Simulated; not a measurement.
Given:

End structure of a Ru slab with (0001) or (111) faces (9 atoms a cell, 9 planes), at the in-plane lattice given:

```
CELL_PARAMETERS angstrom
      2.70000     0.00000     0.00000
      1.35000     2.33827     0.00000
      0.00000     0.00000    34.50000
ATOMIC_POSITIONS crystal
  Ru 0.00000 0.00000 0.23172
  Ru 0.66667 0.66667 0.29190
  Ru 0.00000 0.00000 0.35448
  Ru 0.66667 0.66667 0.41747
  Ru 0.00000 0.00000 0.47981
  Ru 0.66667 0.66667 0.54215
  Ru 0.00000 0.00000 0.60515
  Ru 0.66667 0.66667 0.66773
  Ru 0.00000 0.00000 0.72791
```

Slab: 9 atoms; k 12x12x1, smearing 0.1 eV, dipole-corrected; single point; on the structure that PBE left under its start's symmetry; no spin, no spin-orbit, no U.

Estimate the work function of the top face that r2SCAN, at the PBE geometry returns for this input.

5.05 eV
